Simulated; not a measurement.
Start from VN in the rock salt structure (space group Fm-3m, No. 225; a = 4.0731 Å).

The other end (x = 1) is SbN in the rock salt structure (space group Fm-3m, No. 225; a hypothetical phase, not in the database extracts checked): 14.92 Å³/atom, gap zero; this end may not be an ambient phase.

Calculations: PBEsol, without spin-orbit coupling.

For the base:

- Largest site moment = 0.00 μB
- Magnetic state = non-magnetic
- Volume per atom = 8.45 Å³

It is then changed as follows: Sb replaces 50.0 % of the V, ordered in a cell of 8 atoms (starting symmetry C2/m) and fully relaxed.

Starting cell:

```
CELL_PARAMETERS angstrom
      0.00000    -2.26907    -2.26907
     -2.26907    -2.26907     4.53814
     -4.53814     2.26907    -2.26907
ATOMIC_POSITIONS crystal
  N  0.00000 0.00000 0.00000
  N  0.50000 0.00000 0.50000
  N  0.75000 0.50000 0.25000
  N  0.25000 0.50000 0.75000
  V  0.87500 0.75000 0.62500
  Sb 0.37500 0.75000 0.12500
  Sb 0.62500 0.25000 0.87500
  V  0.12500 0.25000 0.37500
```

Q: What does the calculation give for the largest site moment, magnetic state, mixing energy and volume per atom after the change?

A: The largest site moment goes from zero to 0.41 μB; the magnetic state goes from non-magnetic to ferromagnetic; the mixing energy comes out as +0.16 eV/atom (to 0.01 eV only: unlike meshes or grids) (against an end that may be hypothetical); the volume per atom goes up by 3.346 Å³ to 11.79 Å³. These values belong to a strongly distorted cell that has left the sixfold coordination of rock salt: V ends with five near N neighbours, and some N atoms with only three near neighbours, all V.

Other magnetic orders, which the real material may have, were not ruled out. Each cell is one ordered arrangement of few atoms, which overstates ordering effects compared with a random alloy. Spin-orbit coupling, missing from the scalar runs, can matter with Sb. No phonon test of stability was made. Seeded moments were not kept for x(Sb) = 0.5, 8 atoms, C2/m and the base. Spin-polarised in the final run: VSbN2; the other runs are not. A zero or small gap of SbN can be the functional's error rather than a property of the material.
